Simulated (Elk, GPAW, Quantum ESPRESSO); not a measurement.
**Code comparison for EuGe (Cmcm, 4 atoms in the cell)**

Self-consistent single point.

```
CELL_PARAMETERS angstrom
      2.32269     5.59295     0.00000
     -2.32269     5.59295     0.00000
      0.00000     0.00000     4.06519
ATOMIC_POSITIONS crystal
  Eu 0.86044 0.86044 0.25000
  Eu 0.13956 0.13956 0.75000
  Ge 0.57206 0.57206 0.25000
  Ge 0.42794 0.42794 0.75000
```
Moments meant for the start (each program seeds them in its own way; μB, in the order of the atoms Eu Eu Ge Ge): 7.0 7.0 0.0 0.0.

All programs got the same cell, k-point mesh and kind of occupations, and the same starting moments (in Quantum ESPRESSO's words: occupations = smearing; smearing = fd; degauss = 0.0036749 Ry; nspin = 2; K_POINTS = automatic 4 4 5 0 0 0); potentials, basis and cutoffs are each program's usual ones.

```json
[
 {"code": "Quantum ESPRESSO", "model": "LDA (PZ), SSSP 1.1.2 efficiency (PBE) pseudopotentials", "pressure (GPa)": "-5.65", "largest force (eV/Å)": "0.313", "size of the net moment (μB/atom)": "3.00", "cutoff": "50 Ry"},
 {"code": "Elk", "model": "LDA (PW92), all-electron FP-LAPW, Elk's shipped species files, APW+lo basis with extra local orbitals", "pressure (GPa)": "–", "largest force (eV/Å)": "–", "size of the net moment (μB/atom)": "3.54", "cutoff": "rgkmax 8"},
 {"code": "GPAW", "model": "LDA (Perdew-Wang 92), GPAW PAW datasets LDA (gpaw-data 1.0.1)", "pressure (GPa)": "-4.56", "largest force (eV/Å)": "0.124", "size of the net moment (μB/atom)": "3.53", "cutoff": "800 eV"}
]
```

Size of the force on each atom (eV/Å): Sizes of forces hide their directions.

| code | Eu1 | Eu2 | Ge3 | Ge4 |
|---|---|---|---|---|
| Quantum ESPRESSO | 0.132 | 0.132 | 0.313 | 0.313 |
| GPAW | 0.124 | 0.124 | 0.079 | 0.079 |

A dash marks a value that a program does not give, or that is left out as unsure.

The net moments differ, which can mean other magnetic states; other values may part for that reason too.

The spread over the programs that give each value: pressure within 1.09 GPa; largest force within 0.189 eV/Å; size of the net moment within 0.54 μB/atom.

The starting cell comes from a database of computed structures (which also holds hypothetical and non-ambient phases and stackings), without a prior relaxation at this level. On Quantum ESPRESSO's run: Spin-orbit coupling is off. The magnetic order is the one reached from the typed start; others were not searched systematically. With U or open f shells several self-consistent states can exist. The f electrons are in the valence without U or exact exchange, which can misplace them near the Fermi level. Spin-orbit terms, which matter for f shells, are left out. In the base run, with a pressure of about -6 GPa the cell is away from its equilibrium volume at this level. Without a gap this mesh is coarse (it stands for a supercell whose shortest vector is 19 Å).

Question: Why do the programs differ, and what cannot be compared?

Answer: Differences of this kind can come from the potentials, where these differ, and from what each basis and cutoff leave unconverged. The valence holds different numbers of electrons (Quantum ESPRESSO 62, GPAW 42). The zero of total energies and Fermi levels follows the potentials and each program's conventions, so they are not compared here. Elk treats all electrons, but the usual bases taken here (sphere radii, linearisation, local orbitals, empty states) were not tested for convergence, so the values are no reference for the others. The same LDA comes in different parametrisations, which differ slightly. Site moments depend on each program's spheres or projections; the total moment of the cell does not.

The shared mesh is coarse (it stands for a supercell whose shortest vector is 19 Å), so the values are not converged in it.

Left out of this page: the unnamed code and FLEUR (with a known weakness of the program).
